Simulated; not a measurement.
The parent structure is Ag2O (space group Pn-3m, No. 224; a = 4.707 Å).

Structures relaxed with DFT with PBEsol, PAW potentials and a 420 eV plane-wave cutoff, no spin-orbit coupling.

Base:

Simulated powder pattern, Cu Kα1, λ = 1.54056 Å (kinematic, ideal powder, no thermal factors, no anomalous dispersion; the 8 strongest lines at most, above 2 %, up to 2θ = 90°):

| 2θ (°) | I/Imax (%) | hkl |
|---|---|---|
| 32.93 | 100 | (111) |
| 38.21 | 43 | (200) |
| 55.15 | 37 | (220) |
| 65.75 | 37 | (311) |
| 69.07 | 9.5 | (222) |
| 81.78 | 5.5 | (400) |

One thing is altered: every lattice vector is shortened by 3.00 %; the atoms relax in the strained cell.

Problem. Where do the lines fall after the change?

Solution. 
Simulated powder pattern, Cu Kα1, λ = 1.54056 Å (kinematic, ideal powder, no thermal factors, no anomalous dispersion; the 8 strongest lines at most, above 2 %, up to 2θ = 90°):

| 2θ (°) | d (Å) | I/Imax (%) | hkl |
|---|---|---|---|
| 33.98 | 2.636 | 100 | (111) |
| 39.44 | 2.283 | 42 | (200) |
| 57.01 | 1.614 | 36 | (220) |
| 68.05 | 1.377 | 36 | (311) |
| 71.53 | 1.318 | 9.3 | (222) |
| 84.89 | 1.141 | 5.5 | (400) |

The indices refer to the base's conventional cell; one index is shown for lines that coincide.

Whether these cells are dynamically stable was not tested. No Hubbard U is applied, and correlation can decide whether such a compound is a metal. The final runs are not spin-polarised.
